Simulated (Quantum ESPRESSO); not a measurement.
A user runs Quantum ESPRESSO on the (001) slab of WSi2 (cut from a parent of space group no. 139; 6 atoms in the cell) and asks whether the run is sound. The aim is a self-consistent single point with DFT, PBEsol, plane waves, PseudoDojo standard norm-conserving (PBESOL) pseudopotentials.

Cell that was meant: a = 3.2408 Å, b = 3.2408 Å, c = 22.4989 Å, α = 90.00°, β = 90.00°, γ = 90.00°.

Part of the input:

```fortran
W     0.00000000    0.00000000    0.58700400
W     0.50000000    0.50000000    0.41299600
K_POINTS {automatic}
7 7 4  0 0 0
```

Log, with long lists cut:

```
     G-vector sticks info
     --------------------
     sticks:   dense  smooth     PW     G-vecs:    dense   smooth      PW
   [... lines left out ...]
        k(    1) = (   0.0000000   0.0000000   0.0000000), wk =   0.0102041
        k(    2) = (   0.0000000   0.0000000   0.0360108), wk =   0.0204082
        k(    3) = (   0.0000000   0.0000000  -0.0720217), wk =   0.0102041
   [... 27 lines left out ...]

     Dense  grid:   139815 G-vectors     FFT dimensions: (  36,  36, 240)

     Initial potential from superposition of free atoms

     starting charge      43.9967, renormalised to      44.0000

     negative rho (up, down):  2.793E-05 0.000E+00
     Self-consistent Calculation

     iteration #  1     ecut=    75.00 Ry     beta= 0.40

---- Real-time Memory Report at c_bands before calling an iterative solver
           354 MiB given to the printing process from OS
           317 MiB allocation reported by mallinfo(arena+hblkhd)
------------------

     negative rho (up, down):  1.404E-07 0.000E+00

     total energy              =    -336.80235833 Ry
     estimated scf accuracy    <       0.65091914 Ry

     iteration #  2     ecut=    75.00 Ry     beta= 0.40

   [... lines left out ...]
           422 MiB given to the printing process from OS
           399 MiB allocation reported by mallinfo(arena+hblkhd)
------------------
     c_bands:  1 eigenvalues not converged

     total energy              =    -337.10621246 Ry
     estimated scf accuracy    <          1.2E-10 Ry

     iteration # 19     ecut=    75.00 Ry     beta= 0.40

---- Real-time Memory Report at c_bands before calling an iterative solver
           422 MiB given to the printing process from OS
           399 MiB allocation reported by mallinfo(arena+hblkhd)
------------------
     End of self-consistent calculation

     the Fermi energy is     2.6822 ev

!    total energy              =    -337.10621246 Ry
     estimated scf accuracy    <          6.4E-12 Ry
     smearing contrib. (-TS)   =       0.00044953 Ry
     internal energy E=F+TS    =    -337.10666199 Ry

     convergence has been achieved in  19 iterations

     Forces acting on atoms (cartesian axes, Ry/au):

     atom    1 type  1   force =     0.00000000    0.00000000   -0.02050560
     atom    2 type  1   force =     0.00000000    0.00000000    0.02050560
     atom    3 type  1   force =     0.00000000    0.00000000    0.00339698
     atom    4 type  1   force =     0.00000000    0.00000000   -0.00339698
   [... lines left out ...]

     Total force =     0.035712     Total SCF correction =     0.000010

          total   stress  (Ry/bohr**3)                   (kbar)     P=      -33.36
  -0.00022494   0.00000000   0.00000000          -33.09        0.00        0.00
   0.00000000  -0.00022494   0.00000000            0.00      -33.09        0.00
   0.00000000   0.00000000  -0.00023041            0.00        0.00      -33.89

   JOB DONE.
```

Task: Is this run sound? If not, what is wrong?

Result: The results are sound, but the input is wasteful. The input holds k-points along the vacuum direction, which are needless here: bands are flat across a wide vacuum, so extra points there only cost time. The run converged in 19 iterations, and against the sound input the free energy hardly moves (within 1 meV/atom) and the largest force stays at 0.527 eV/Å. One passing warning, gone by the last iteration, is harmless and says nothing against the k-mesh: “c_bands:  1 eigenvalues not converged”.

A leaner input that gives the same results differs in these lines (not the only fix; some lines may just follow from the change or write a value another way):
```diff
-7 7 4  0 0 0
+7 7 1  0 0 0
```

With that input, the run converged in 19 iterations: free energy E − TS -4586.5637 eV; Fermi level (on the code's own zero) 2.68 eV; pressure averaged over the cell with its vacuum -3.34 GPa; largest force (vector length) 0.527 eV/Å (DFT, PBEsol, plane waves, PseudoDojo standard norm-conserving (PBESOL) pseudopotentials).

On the sound input: the starting cell has typed, rounded lattice constants, without a prior relaxation at this level. The slab is cut from that crystal, and its faces are unrelaxed. Its lattice was rescaled in the plane by a random factor within 2.5 % of one. Spin-orbit coupling is off. Spin polarisation is off.
